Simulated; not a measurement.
**A computed series for hypothetical zinc blende RbBr: response to strain**

The reference is RbBr in the zinc blende structure (space group F-43m, No. 216; a hypothetical phase, not in the database extracts checked).

```
CELL_PARAMETERS angstrom
      0.00000     3.81998     3.81998
      3.81998     0.00000     3.81998
      3.81998     3.81998     0.00000
ATOMIC_POSITIONS crystal
  Br 0.75000 0.75000 0.75000
  Rb 0.00000 0.00000 0.00000
```

Cartesian axes are those of the cell as printed.

Strains are applied to the cell and any free atomic positions relax; under biaxial strain the out-of-plane vector relaxes too; under stress the whole cell relaxes.

Computed with PBEsol (PAW, no spin-orbit coupling).

Notes on the quantities. pressure: mean of the normal stresses, compression positive.

| change | band gap | volume per atom | pressure | gap character |
|---|---|---|---|---|
| base | 4.16 eV | 55.74 Å³ | 0.01 GPa | indirect, X → Γ |
| biaxial strain −2.48 %, plane normal [001], relaxed out of plane | 4.14 eV | 55.35 Å³ | 0.04 GPa | indirect, M → Γ |
| biaxial strain −1.31 %, plane normal [001], relaxed out of plane | 4.15 eV | 55.61 Å³ | 0.02 GPa | indirect, M → Γ |
| biaxial strain −1.01 %, plane normal [001], relaxed out of plane | 4.15 eV | 55.66 Å³ | 0.02 GPa | indirect, M → Γ |
| isotropic strain −0.87 % | 4.19 eV | 54.30 Å³ | 0.26 GPa | indirect, X → Γ |
| isotropic strain −0.85 % | 4.19 eV | 54.33 Å³ | 0.25 GPa | indirect, X → Γ |
| uniaxial strain ε_xx = −1.47 % | 4.17 eV | 54.92 Å³ | 0.14 GPa | indirect, X → Γ |
| tensor shear ε_xz = +0.65 % | 4.16 eV | 55.74 Å³ | 0.01 GPa | indirect, X → Γ |
| tensor shear ε_xz = −1.12 % | 4.15 eV | 55.74 Å³ | 0.00 GPa | indirect, X → Γ |
| uniaxial stress, 0.5 GPa tension along z | 4.00 eV | 55.26 Å³ | – | indirect, M → Γ |

Stability under load was not tested beyond the relaxation. k-point labels follow each cell's own Brillouin zone.
